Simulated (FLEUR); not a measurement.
FLEUR run on PbTe (I4mm, 2 atoms in the cell): self-consistent single point.

Method: PBE, all-electron FLAPW (FLEUR), scalar-relativistic valence.

```
CELL_PARAMETERS angstrom
      0.00000     3.22031     3.22031
      3.22031     0.00000     3.22031
      3.22031     3.22031     0.00000
ATOMIC_POSITIONS crystal
  Te 0.50776 0.50776 0.49224
  Pb 0.00000 0.00000 0.00000
```

Reference input (self-consistent single point, DFT, PBE, all-electron FLAPW (FLEUR), scalar-relativistic valence): Kmax = 3.8 1/bohr; GmaxXC = 15.2 1/bohr; xcFunctional = pbe; jspins = 1; l_soc = F; mode = hist; fermiSmearingEnergy = 0.00183747 Htr; mesh (inpgen div1-3) = 3 3 3; inpgen gamma flag = false; Gmax = 15.2 1/bohr; numbands = 0; maxIterBroyd = 25. This run's input differs from it in these lines:

```diff
@@ -14,3 +14,3 @@
 &comp jspins=1 /
-&kpt div1=3 div2=3 div3=3 /
+&kpt div1=9 div2=9 div3=9 /
 &end /
```

Output (repeated stretches shortened):

```
 Iteration:     1   Distance:       4.92650450 me/bohr^3
 Iteration:     2   Distance:       4.54799825 me/bohr^3
 Iteration:     3   Distance:       1.90539552 me/bohr^3
 Iteration:     4   Distance:       0.82484102 me/bohr^3
 Iteration:     5   Distance:       0.57787305 me/bohr^3
   [... 6 lines left out ...]
 Iteration:    12   Distance:       0.00016143 me/bohr^3
 Iteration:    13   Distance:       0.00013993 me/bohr^3
 Iteration:    14   Distance:       0.00002471 me/bohr^3
 Iteration:    15   Distance:       0.00000858 me/bohr^3
 Reset of history
 Run finished successfully
 Stop message:
   Structural relaxation: new displacements generated

[file out, last iteration]
             iter=     16
[...]
          total density-effective poten   -4.8627952484E+04
          total charge density-energy d   -5.6653658254E+02
 Updated energy parameters for spin:           1
[...]
 fermi energy and band-weighting factors:

[...]
FERMIE:
          first approx. to ef    (T=0)  :   0.235244 htr   (energy of the highest occ. eigenvalue)
          number of occ. states  (T=0)  :       1125
          first approx. to seigv (T=0)  : -14.101257 htr
          sum of weights of occ. states :  15.000000
          sum of semicore charge        :   0.000000 e
FERHIS:  Fermi-Energy by histogram:
          bandgap                     :   0.033471 htr
   [... lines left out ...]
          charge neutrality (T=0)     :   0.000000    (zero if the highest occ. eigenvalue is "entirely" occupied)
 Direct bandgap for spin            1 :    3.3470832654218463E-002  Htr
 ---->    free energy=                    -27725.6036548405 htr
   [... lines left out ...]
      extrapolation for T->0
 ---->    total electron energy=          -27725.6036548405 htr
 ***** TOTAL FORCES ON ATOMS *****
 TOTAL FORCE FOR ATOM TYPE=  1  X=  0.000   Y=  0.000   Z= -5.991
                       FX_TOT= 0.000000 FY_TOT= 0.000000 FZ_TOT=-0.000797
 TOTAL FORCE FOR ATOM TYPE=  2  X=  0.000   Y=  0.000   Z=  0.000
                       FX_TOT= 0.000000 FY_TOT= 0.000000 FZ_TOT= 0.000802
```

The run converged in 15 iterations. FLEUR gives forces in its relaxation mode, with a further iteration, so its stop message speaks of a relaxation. Against the reference run the free energy rises by 23.9 meV/atom, the largest force goes from 0.005 to 0.041 eV/Å and the gap on the mesh goes from 1.848 to 0.911 eV.

The starting cell has typed, rounded lattice constants, without a prior relaxation at this level. Its lattice was rescaled by up to half a per cent. One atom was moved a little off its site on purpose. Spin-orbit coupling is off. Values depend on the basis (sphere radii, cutoffs, local orbitals), which need not be converged. Another mesh or the band path of this cell gives a smaller gap, so this value is not converged in the mesh.

Cost on one core of a shared machine: roughly 2 min.
